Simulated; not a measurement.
Unnamed-code run on TlBr (Pm-3m, 2 atoms in the cell): self-consistent single point

Computed with PBE0, default PAW files made with PBE (plane waves; the unnamed code).

The input file:

Unnamed-code input:
```yaml
crystal:
  lattice:
    - [4.023109, 0.000000, 0.000000]
    - [0.000000, 4.023109, 0.000000]
    - [0.000000, 0.000000, 4.023109]
  atoms:
    - { symbol: Tl, position: [0.000000, 0.000000, 0.000000] }
    - { symbol: Br, position: [0.500000, 0.500000, 0.500000] }
basis:
  ecutwfc: 420.0
kpoints:
  mp_grid: { grid: [6, 6, 6] }
hamiltonian:
  xc: pbe0
  pseudopotentials: { kind: paw }
scf:
  occupations: { method: fixed }
output:
  forces: true
  eigenvalues: true
  stress: true
```

Output (repeated stretches shortened):

```
WARN output.stress: scf.convergence.dr2_threshold = 1e-7 eV (the SCF's general default) is looser than the 2e-10 eV advised for a printed stress (1e-10 eV for …
WARN output.stress: scf.exx.energy_threshold = 1e-6 eV is looser than the 2e-8 eV advised for a stress under a hybrid functional (1e-8 eV for each atom of the …
WARN dft: RAYON_NUM_THREADS=1 ignored (pool sized by the plan → 1); use --threads N
Pseudopotentials: kind: paw
Pseudopotential: Tl, paw, valence charge 13
Pseudopotential: Br, paw, valence charge 7
davidson cushion auto → on  (no smearing: the cushion is to keep the highest requested band from converging to the state above it …
Crystal: 2 atoms, lattice volume = 65.116 Å³
Basis set: ecut = 420 eV, 1309 PW (Γ), exchange–correlation on 54×54×54 points (8 copies of the dense FFT grid, shifted against one another)
Bands: 14, of which v1, the nominal top of the filled ones, is band 10 counted from 1 (9 counted from 0)
Symmetry: 48 space group operations
Space group: Pm-3m (ITA 221), of the structure as read, at distance tolerance 4.0e-5 Å
k-points: 20 of 216
PAW frozen core: Tl, regenerated for the run's functional, and the local potential with it
PAW frozen core: Br, regenerated for the run's functional, and the local potential with it
Initial density: superposition of atomic densities (neutral atoms: chi_scale 0, normalization atom), corrected by the library's trained network
Initial wavefunctions: pseudopotential atomic-orbital guess
Eigensolver: davidson
Functional: x = pbe(κ = 0.804, μ = 0.2195149727645171), c = pbe(β = 0.06672455060314922), warm-up for x = 0.75 pbe(κ = 0.804, μ = 0.2195149727645171) + 0.25 exact, c = pbe(β = 0.06672455060314922)
   [... inner SCF lines left out ...]
SCF 1 stopped early in 2 iterations: F = -14229.002120 eV  dr2 = 1.72e-4
Functional: x = 0.75 pbe(κ = 0.804, μ = 0.2195149727645171) + 0.25 exact, c = pbe(β = 0.06672455060314922)
Exchange kernel: α = 0.2500, full range, Wigner–Seitz truncation, v(0) = 19969.5819 eV·Å³, q-mesh 6×6×6, nearest image of the exchange supercell L = 24.14 Å, …
SCF 2 stopped early in 6 iterations: F = -14231.328873 eV  dr2 = 1.58e-6
hybrid outer 1: dexx = +7.478e-3 eV, tail = 1.24e-5 eV
Exchange kernel: α = 0.2500, full range, Wigner–Seitz truncation, v(0) = 19969.5819 eV·Å³, q-mesh 6×6×6, nearest image of the exchange supercell L = 24.14 Å, …
SCF 3 converged in 4 iterations: F = -14231.329022 eV  dr2 = 8.68e-10
hybrid outer 2: dexx = +2.984e-7 eV, tail = 6.78e-9 eV, Δε = 1.67e-3 eV (about 3.52e-5 eV left of the loop's levels)
the search or the solves at the SCF's close seem to have found levels that the self-consistency loop had missed (the run counts 1) …
hybrid SCF converged: 2 outer / 10 inner (+2 warm-up), last move |dexx| = 2.98e-7 eV, tail = 6.78e-9 eV
Stability not checked (fock_operator)
Free energy (F): -14231.329022 eV
Frozen-core exchange: fock
Harris-Foulkes:  -14231.329022 eV  (|F-HF|=1.78e-10)
Internal energy: -14231.329022 eV  (E = F + TS)
E sigma→0 (E₀):  -14231.329022 eV
Fermi energy:    3.876099 eV
--- Per-component energies (eV) ---
  E_band       = -84.904036
  E_kinetic    = 465.296402
  E_local      = -1245.076106  (includes V_loc(G=0)·N_el)
  E_nonlocal   = 386.884148
  E_hartree    = 436.594199
  E_xc         = -379.889452
  E_vxc        = -189.659311  (∫ρ·V_xc dr)
  E_exx        = -49.208562  (= α·E_x^exact, valence–valence)
  E_paw        = -12477.994336  (= ΣΔE_a)
  E_vpaw       = -277.120484  (= ΣTr[D̂ρ^β])
  E_aug_tail   = 0.000033  (compensation charges beyond the density's cutoff)
  E_ewald      = -1368.131837
  E_core_change = 0.196489  (= ΣΔE_core)
  E_smearing   = -0.000000  (= −TS)
  E_closure    = -0.000000  (closes the sum)
  Σ components = -14231.329022   (vs F -14231.329022, Δ=-1.82e-12)
--- Forces (eV/Å), atoms counted from 1 ---
  atom   1  Tl    -0.00000000     0.00000000     0.00000000
  atom   2  Br     0.00000000     0.00000000    -0.00000000
  max |Σ_I F_I| component: 8.22e-31 eV/Å
--- Stress (GPa, compression-positive) ---
        0.088414       0.000000       0.000000
        0.000000       0.088414       0.000000
        0.000000       0.000000       0.088414
  P = ⅓ Tr σ = 0.0884 GPa (0.884 kbar)
  The stress holds the Pulay correction. Without it, at fixed plane waves, as pw.x and ABINIT print it: P = 0.0412 GPa
--- Band table (eV; the first three rows and the last of 20) ---
  k-point 0: bands = ["-11.0981", "-7.6117", "-7.6117", "-7.4576", "-7.4576", "-7.4576", "-0.9365", "2.3725", "2.3725", "2.3725", "12.4690", "12.4690", "12.7769", "12.7769"]
  k-point 1: bands = ["-11.0402", "-7.6096", "-7.5814", "-7.4713", "-7.4713", "-7.4564", "-1.2188", "2.4903", "2.4903", "2.5992", "10.6214", "12.3910", "12.3910", "12.6546"]
  k-point 2: bands = ["-10.9189", "-7.6052", "-7.5221", "-7.4985", "-7.4985", "-7.4539", "-1.7488", "2.7442", "2.7442", "3.2756", "8.3405", "11.6361", "11.6361", "13.1584"]
  k-point 19: bands = ["-10.5420", "-7.5779", "-7.5779", "-7.5779", "-7.4018", "-7.4018", "1.1202", "1.6969", "1.6969", "1.6969", "7.4920", "7.4920", "7.4920", "18.3652"]
```

The run converged, with 12 iterations in all over 3 SCF loops.

The starting cell comes from a database of computed structures (which also holds hypothetical and non-ambient phases and stackings), without a prior relaxation at this level. Its lattice was rescaled by a random factor within 2.5 % of one. Spin-orbit coupling is off. The unnamed code's pressure includes its estimate of the finite-basis (Pulay) stress.

Cost on one core of a shared machine: roughly 50 s.
